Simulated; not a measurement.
## Migration barriers: Mo vacancy in bcc Mo, neutral cell

Defect: Mo vacancy in bcc Mo, neutral cell. The numbers are results of PBE, PAW (plane waves to 420 eV), not measurements.

36-site cell at the relaxed PBE lattice, a 2×2×3 k-point mesh shifted by half a step, smearing 0.10 eV, spin-restricted, no finite-size correction. No zero-point or tunnelling terms. Forms of the defect that were not tried may lie lower.

Barriers: single points on a 3×3×5 k-point mesh shifted by half a step at the bands' geometries.

| Route | Start site over the lowest site run (eV) | Hop (Å) | Forward barrier (eV) | Backward barrier (eV) | Neighbours at the start | Neighbours at the saddle | Saddle order | Forward, on the band's own sampling (eV) |
|---|---|---|---|---|---|---|---|---|
| one Mo atom jumps into the vacancy from a nearby Mo site | 0.00 | 2.70 | 1.15 | 1.15 | 2 Mo at 2.71, 3 Mo at 2.74, 2 Mo at 2.74, 3 Mo at 3.14, 2 Mo at 3.17, Mo at 3.19 Å | 2 Mo at 2.66, Mo at 2.68, 2 Mo at 2.72, Mo at 2.75, 3 Mo at 3.23 Å | not checked, on a symmetry element | 1.20 |

Paths come from CI-NEB runs.  A band can be held on a symmetry element, so unchecked saddle points there may be too high.

The whole set of runs took very roughly 1.7 core-hours.
